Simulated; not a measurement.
Consider PbZrO₃ (space group R3c, No. 161; a hypothetical phase, not in the database extracts checked).

```
PbZrO3
1.0
    2.92144     1.68669     4.80943
   -2.92144     1.68669     4.80943
    0.00000    -3.37338     4.80943
Pb Zr O
2 2 6
Direct
  0.71491   0.71491   0.71491
  0.21491   0.21491   0.21491
  0.98503   0.98503   0.98503
  0.48503   0.48503   0.48503
  0.79266   0.26501   0.69211
  0.26501   0.69211   0.79266
  0.69211   0.79266   0.26501
  0.29266   0.19211   0.76501
  0.19211   0.76501   0.29266
  0.76501   0.29266   0.19211
```

Cartesian axes are those of the cell as printed.

The values are results of PBEsol, no spin-orbit coupling, not measurements.

The change: an isotropic linear strain of −2.18 %; the atoms relax in the strained cell.

Problem. Predict the stress tensor and what it implies for the stiffness.

Solution. Stress of the strained cell less that of the base (GPa, compression positive):
```
  11.09    0.00    0.00
   0.00   11.09    0.00
   0.00    0.00    8.07
```

Then B = −ΔP/(ΔV/V₀) with ΔV/V₀ = -0.0640 gives secant stiffness values (nonlinear terms included at this strain): B (at held cell shape, above the free-shape value) ≈ 158 GPa.

As a check, the harmonic strain energy −½ V₀ Δσ:ε is 29 meV/atom; the computed energy rise is 26 meV/atom.

No phonon test of stability was made.
